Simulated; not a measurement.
A structure of AlN-ML on MoS2 (MoS2 trigonal-prismatic (1H); with S of the lower layer towards Al/N of the upper; AlN-ML a predicted or substrate-bound sheet, here free; layers strained to one cell) off equilibrium:

```
CELL_PARAMETERS angstrom
      3.15398     0.00000     0.00000
     -1.57699     2.73143     0.00000
      0.00000     0.00000    24.47000
ATOMIC_POSITIONS crystal
  S  0.66667 0.33333 0.36780
  Mo 0.33333 0.66667 0.43155
  S  0.66667 0.33333 0.49530
  Al 0.33333 0.66667 0.63220
  N  0.00000 0.00000 0.63220
```

Calculation: PBE (plane waves to 420 eV, PAW). Spin–orbit coupling is left out; the runs are not spin-polarised. Its k-point mesh 12×12×1, Fermi–Dirac width 0.01 eV. A dipole correction is on.

Q: What forces act on the atoms (eV/Å, in the order given)?

A: 
```
atom     Fx     Fy      Fz
----  -----  -----  ------
S1    0.000  0.000  -0.256
Mo2   0.000  0.000  -0.011
S3    0.000  0.000   0.224
Al4   0.000  0.000  -0.046
N5    0.000  0.000   0.091
```
